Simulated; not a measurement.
Starting geometry of a relaxation of a model of amorphous hafnium silicate (Si₂₀O₄₇Hf₄), as a machine-learned potential (CHGNet) left it. It is a model cell: composition and starting density were chosen by hand, and all elements were melted together. Formal charges leave 2 electrons over.

```yaml
crystal:
  lattice:
    - [10.17413, 0.00000, 0.00000]
    - [0.00000, 10.17413, 0.00000]
    - [0.00000, 0.00000, 10.17413]
  atoms:
    - { symbol: Si, position: [0.93716, 0.46577, 0.13216] }
    - { symbol: Si, position: [0.11630, 0.24257, 0.03834] }
    - { symbol: Si, position: [0.45060, 0.82665, 0.49204] }
    - { symbol: Si, position: [0.93661, 0.27997, 0.59124] }
    - { symbol: Si, position: [0.02747, 0.97855, 0.61251] }
    - { symbol: Si, position: [0.60894, 0.63561, 0.35502] }
    - { symbol: Si, position: [0.03505, 0.96998, 0.16239] }
    - { symbol: Si, position: [0.60292, 0.08914, 0.51330] }
    - { symbol: Si, position: [0.45090, 0.98408, 0.73298] }
    - { symbol: Si, position: [0.67760, 0.92110, 0.91253] }
    - { symbol: Si, position: [0.17326, 0.85844, 0.37619] }
    - { symbol: Si, position: [0.40329, 0.32312, 0.03698] }
    - { symbol: Si, position: [0.14397, 0.57976, 0.31862] }
    - { symbol: Si, position: [0.38610, 0.61245, 0.13168] }
    - { symbol: Si, position: [0.83462, 0.77831, 0.71013] }
    - { symbol: Si, position: [0.89404, 0.74996, 0.99556] }
    - { symbol: Si, position: [0.21887, 0.39901, 0.54825] }
    - { symbol: Si, position: [0.19440, 0.04770, 0.84182] }
    - { symbol: Si, position: [0.39461, 0.90020, 0.01607] }
    - { symbol: Si, position: [0.58950, 0.10643, 0.10718] }
    - { symbol: O, position: [0.39676, 0.74533, 0.03951] }
    - { symbol: O, position: [0.41424, 0.48224, 0.04458] }
    - { symbol: O, position: [0.55429, 0.08965, 0.67022] }
    - { symbol: O, position: [0.90130, 0.60797, 0.06535] }
    - { symbol: O, position: [0.92507, 0.95930, 0.27692] }
    - { symbol: O, position: [0.02760, 0.37476, 0.03442] }
    - { symbol: O, position: [0.97105, 0.12694, 0.61408] }
    - { symbol: O, position: [0.50311, 0.62141, 0.23831] }
    - { symbol: O, position: [0.66460, 0.49090, 0.39902] }
    - { symbol: O, position: [0.27985, 0.45396, 0.68879] }
    - { symbol: O, position: [0.32533, 0.08056, 0.75051] }
    - { symbol: O, position: [0.23245, 0.50549, 0.42777] }
    - { symbol: O, position: [0.92032, 0.73460, 0.83865] }
    - { symbol: O, position: [0.26360, 0.27038, 0.09930] }
    - { symbol: O, position: [0.76903, 0.65064, 0.64433] }
    - { symbol: O, position: [0.47280, 0.99353, 0.12044] }
    - { symbol: O, position: [0.99620, 0.86076, 0.05023] }
    - { symbol: O, position: [0.04135, 0.12209, 0.11340] }
    - { symbol: O, position: [0.17430, 0.93053, 0.23225] }
    - { symbol: O, position: [0.83231, 0.31201, 0.46491] }
    - { symbol: O, position: [0.32512, 0.81575, 0.39981] }
    - { symbol: O, position: [0.13451, 0.18715, 0.88691] }
    - { symbol: O, position: [0.53542, 0.95601, 0.43823] }
    - { symbol: O, position: [0.80424, 0.38546, 0.17097] }
    - { symbol: O, position: [0.50257, 0.91685, 0.87935] }
    - { symbol: O, position: [0.31065, 0.26726, 0.53196] }
    - { symbol: O, position: [0.85094, 0.35082, 0.70651] }
    - { symbol: O, position: [0.73976, 0.81313, 0.01319] }
    - { symbol: O, position: [0.42659, 0.27286, 0.89060] }
    - { symbol: O, position: [0.25852, 0.95995, 0.96192] }
    - { symbol: O, position: [0.01895, 0.49418, 0.26793] }
    - { symbol: O, position: [0.53287, 0.69117, 0.48699] }
    - { symbol: O, position: [0.08876, 0.72200, 0.37313] }
    - { symbol: O, position: [0.52882, 0.25540, 0.12514] }
    - { symbol: O, position: [0.56916, 0.22454, 0.44139] }
    - { symbol: O, position: [0.72526, 0.88980, 0.76471] }
    - { symbol: O, position: [0.92093, 0.85891, 0.60185] }
    - { symbol: O, position: [0.09927, 0.95601, 0.75564] }
    - { symbol: O, position: [0.68954, 0.10175, 0.23266] }
    - { symbol: O, position: [0.72220, 0.74118, 0.31968] }
    - { symbol: O, position: [0.06310, 0.36617, 0.55521] }
    - { symbol: O, position: [0.75367, 0.04229, 0.49806] }
    - { symbol: O, position: [0.56815, 0.41741, 0.67322] }
    - { symbol: O, position: [0.13008, 0.95970, 0.49180] }
    - { symbol: O, position: [0.23988, 0.61007, 0.19248] }
    - { symbol: O, position: [0.41739, 0.85688, 0.64627] }
    - { symbol: O, position: [0.67626, 0.07038, 0.97410] }
    - { symbol: Hf, position: [0.70674, 0.30521, 0.31650] }
    - { symbol: Hf, position: [0.73207, 0.46626, 0.60207] }
    - { symbol: Hf, position: [0.75162, 0.93217, 0.33850] }
    - { symbol: Hf, position: [0.41163, 0.31173, 0.69814] }
```

Calculation: PBE, scalar-relativistic without spin-orbit coupling (plane waves to 420 eV, PAW). Sampling: the zone centre alone; Fermi-Dirac width 0.02 eV; no spin polarisation. The cell is held.

Cut-offs for bonds: Si-Si 2.60 Å, Si-O 1.92 Å, Si-Hf 2.89 Å, O-O 1.58 Å, O-Hf 2.65 Å, Hf-Hf 3.34 Å. Two cations that share two anions don't count as bonded, nor two that share one unless they lie closer than Si-Si 2.38 Å, Si-Hf 2.81 Å, Hf-Hf 3.25 Å.

What does the relaxation do?

The energy falls by 34 meV/atom in 25 steps, and the largest force component goes from 0.81 to 0.021 eV/Å. Self-consistency was reached. Stress components of up to 4.6 GPa stay. Mean coordination at one set of cut-offs (metal atoms count anions alone where O, N, F or Cl are present): Si 4.00 to 3.95, O 2.13 to 2.15, Hf 5.00 to 5.50. A later run seeded with moments lost them.

How do the atoms move (Å, apart from the cell's own change and a common shift)?


| atom | dx | dy | dz |
|---|---|---|---|
| O48 | 0.86 | 0.52 | 0.41 |
| O62 | -0.39 | -0.53 | -0.53 |
| O56 | -0.14 | -0.43 | 0.63 |
| O37 | 0.72 | -0.14 | 0.22 |
| Hf70 | 0.06 | -0.07 | -0.75 |
| O43 | -0.70 | 0.11 | -0.10 |
| Si10 | 0.00 | -0.16 | 0.66 |
| O41 | -0.22 | -0.47 | 0.28 |
| Si16 | 0.52 | 0.11 | 0.20 |
| O36 | -0.25 | 0.49 | -0.11 |
| O64 | -0.17 | -0.34 | 0.28 |
| O39 | 0.20 | 0.09 | 0.40 |
| O27 | -0.34 | -0.18 | -0.25 |
| O57 | -0.31 | 0.00 | 0.33 |
| O61 | 0.09 | -0.39 | -0.17 |
| Si15 | -0.07 | -0.11 | 0.41 |
| Si8 | -0.21 | -0.22 | -0.29 |
| O21 | -0.15 | 0.28 | 0.25 |
| O35 | 0.06 | -0.16 | 0.36 |
| Si7 | 0.36 | 0.02 | 0.13 |
| O58 | -0.23 | 0.25 | 0.13 |
| O38 | 0.34 | 0.01 | 0.07 |
| O24 | 0.28 | 0.09 | 0.15 |
| O54 | 0.09 | 0.29 | -0.10 |
| O22 | 0.01 | 0.26 | -0.19 |
| O33 | 0.25 | 0.02 | 0.19 |
| O34 | 0.07 | 0.30 | -0.04 |
| O60 | 0.03 | -0.07 | -0.29 |
| Si5 | -0.25 | -0.09 | 0.13 |
| O45 | -0.24 | 0.15 | -0.06 |
| Si4 | -0.06 | -0.14 | -0.24 |
| Si20 | -0.04 | 0.20 | -0.19 |
| O52 | 0.16 | 0.21 | -0.09 |
| Si11 | -0.09 | -0.17 | 0.20 |
| O30 | -0.07 | -0.26 | -0.03 |
| O59 | 0.00 | 0.18 | -0.20 |
| Si12 | 0.06 | 0.24 | -0.09 |
| O23 | -0.06 | -0.12 | -0.21 |
| O46 | 0.16 | -0.02 | -0.19 |
| O40 | 0.01 | -0.06 | -0.23 |
| O47 | 0.05 | -0.05 | -0.23 |
| Si19 | 0.01 | 0.23 | -0.03 |
| O53 | -0.16 | -0.09 | -0.10 |
| O51 | 0.05 | -0.18 | 0.07 |
| Si17 | 0.02 | -0.17 | -0.09 |
| O25 | 0.18 | 0.06 | -0.05 |
| O44 | -0.05 | 0.17 | -0.05 |
| O31 | -0.09 | 0.01 | -0.16 |
| O42 | 0.08 | 0.16 | -0.01 |
| Hf71 | 0.07 | -0.14 | -0.09 |
| Hf68 | -0.11 | 0.06 | -0.12 |
| O50 | -0.07 | 0.16 | 0.01 |
| Si3 | -0.15 | -0.04 | 0.01 |
| Si14 | -0.04 | 0.14 | -0.02 |
| O67 | -0.04 | 0.07 | -0.13 |
| Si2 | 0.12 | 0.09 | 0.01 |
| O66 | -0.03 | -0.12 | 0.04 |
| O55 | 0.08 | -0.07 | -0.05 |
| Si18 | -0.01 | 0.12 | -0.01 |
| Si6 | 0.01 | 0.06 | -0.09 |
| O28 | -0.07 | -0.08 | 0.01 |
| Si9 | -0.07 | -0.04 | -0.07 |
| O32 | -0.06 | -0.02 | 0.07 |
| O49 | 0.02 | 0.08 | -0.04 |
| O65 | -0.02 | -0.09 | 0.00 |
| O29 | -0.02 | 0.06 | 0.01 |
| Si1 | 0.04 | 0.02 | 0.05 |
| Si13 | -0.01 | -0.07 | 0.00 |
| O26 | -0.04 | -0.03 | 0.04 |
| O63 | 0.01 | -0.04 | -0.02 |
| Hf69 | -0.01 | 0.02 | -0.03 |
